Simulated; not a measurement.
Variants of one calculation on the (101) slab of TiC (cut from a parent of space group no. 225; 24 atoms in the cell)

```
CELL_PARAMETERS angstrom
      4.31758     0.00000     0.00000
      0.00000     6.10598     0.00000
      0.00000     0.00000    21.65700
ATOMIC_POSITIONS crystal
  Ti 0.00000 0.62500 0.39393
  Ti 0.50000 0.37500 0.32322
  Ti 0.00000 0.12500 0.39393
  Ti 0.50000 0.87500 0.32322
  Ti 0.00000 0.12500 0.53536
  Ti 0.50000 0.87500 0.46464
  Ti 0.00000 0.62500 0.53536
  Ti 0.50000 0.37500 0.46464
  Ti 0.00000 0.62500 0.67678
  Ti 0.50000 0.37500 0.60607
  Ti 0.00000 0.12500 0.67678
  Ti 0.50000 0.87500 0.60607
  C  0.00000 0.87500 0.32322
  C  0.50000 0.12500 0.39393
  C  0.00000 0.37500 0.32322
  C  0.50000 0.62500 0.39393
  C  0.00000 0.37500 0.46464
  C  0.50000 0.62500 0.53536
  C  0.00000 0.87500 0.46464
  C  0.50000 0.12500 0.53536
  C  0.00000 0.87500 0.60607
  C  0.50000 0.12500 0.67678
  C  0.00000 0.37500 0.60607
  C  0.50000 0.62500 0.67678
```

Base run A: PBE, PAW files, self-consistent single point.

Its settings: kpoints.mp_grid.grid = 5 4 1; hamiltonian.xc = pbe; hamiltonian.pseudopotentials = {kind: paw} (the program's default PAW files); scf.occupations.method = cold; scf.occupations.width = 0.136 eV.

The starting cell comes from a database of computed structures (which also holds hypothetical and non-ambient phases and stackings), without a prior relaxation at this level. The slab is cut from that crystal, and its faces are unrelaxed. Its lattice was rescaled in the plane by a random factor within 2.5 % of one. Spin polarisation is off. In the base run, forces exceed 1 eV/Å.

ΔF is the free energy per atom less that of run A. 

```tsv
run	change	ΔF (meV/atom)	largest force (eV/Å)	k-points
A	base	0.00	2.304	9
B	kpoints.mp_grid.grid: 5 4 1 → 6 5 1	1.76	2.342	12
C	scf.occupations.width: 0.136 eV → 0.5 eV	-3.9	2.305	9
D	vacuum of 8 angstrom (first run: 14 Å); efield.axis: default → 3; efield.dipole_correction: default → true	0.13	2.307	9
E	scf.convergence.dr2_threshold: default (1e-07 eV) → 1e-08 eV	0.00	2.304	9
F	kpoints.mp_grid.grid: 5 4 1 → 6 5 1; scf.occupations.width: 0.136 eV → 0.03 eV	2.8	2.354	12
G	scf.occupations.method: cold → gaussian; scf.occupations.width: 0.136 eV → 0.1 eV	-0.76	2.296	9
H	scf.mixing.algorithm: default (the program chose MSR1) → broyden; scf.mixing.beta: default → 0.05	0.00	2.304	9
I	scf.mixing.algorithm: default (the program chose MSR1) → msr1	0.00	2.304	9
J	scf.eigensolver.kind: default (the program chose band_cg) → davidson	0.00	2.304	9
```

Run B against A: The free energy goes up by 1.8 meV/atom and the largest force goes from 2.304 to 2.342 eV/Å.

Run F against A: The free energy rises by 2.8 meV/atom and the largest force goes from 2.304 to 2.354 eV/Å.

Keys are those of the program.
